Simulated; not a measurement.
This concerns the energy of configuration A over configuration B. The value is E(A) − E(B).

Cell A: a sheet of composition Ta2C built on TaC (rock salt, Fm-3m) (111), with 2 atoms on that crystal's sites, 3 atoms, hexagonal cell of 3.16 Å (8.7 Å²), symmetry P-6m2, 2.7 Å thick under 16 Å of vacuum, in-plane vectors held at the crystal's; planes from bottom to top: Ta | C | Ta; spin state with PBE: run without spin, k-point mesh 11×11×1.
```yaml
crystal:
  lattice:
    - [3.16485, 0.00000, 0.00000]
    - [-1.58242, 2.74084, 0.00000]
    - [0.00000, 0.00000, 18.58409]
  atoms:
    - { symbol: Ta, position: [0.33333, 0.66667, 0.57134] }
    - { symbol: C, position: [0.00000, 0.00000, 0.50000] }
    - { symbol: Ta, position: [0.33333, 0.66667, 0.42866] }
```

Cell B: a sheet of composition Ta2C laid out as a (111) plane of TaC (rock salt, Fm-3m), 3 atoms, hexagonal cell of 3.16 Å (8.7 Å²), symmetry P-3m1, 2.4 Å thick under 16 Å of vacuum, in-plane vectors held at the crystal's; planes from bottom to top: Ta | C | Ta; all atoms within 0.5 Å of the crystal's sites, so no reconstruction; a model cell; spin state with PBE: run without spin, k-point mesh 11×11×1.
```xyz
3
Lattice="3.1648 0.0000 0.0000 -1.5824 2.7408 0.0000 0.0000 0.0000 18.5841" Properties=species:S:1:pos:R:3 pbc="T T T"
Ta     0.0000     1.8272    10.4785
C      0.0000     0.0000     9.2920
Ta     1.5824     0.9136     8.1056
```

Computed with an electronic-structure code (plane waves, PAW), the program's default PAW set, cutoff 420 eV. The structures are at rest with PBE, within the held lattices. Neutral cells; Fermi-Dirac smearing of at most 0.05 eV in the solids, energies taken to zero width. A dispersion term (D3(BJ), or D4 for r2SCAN) was computed beside these levels and is taken off wherever the name lacks it. Static lattices, no vibrational contributions. The runs are scalar-relativistic, without spin-orbit coupling. Cell A has symmetry P-6m2 and got no random move, so less symmetric positions, which may lie lower, weren't tried. Cell B has symmetry P-3m1 and got no random move, so less symmetric positions, which may lie lower, weren't tried.

### Question
What is the computed value (PBE)?

### Answer
1.22 eV for A less B, so B lies lower.

The program is a quantum-chemistry and plane-wave code.
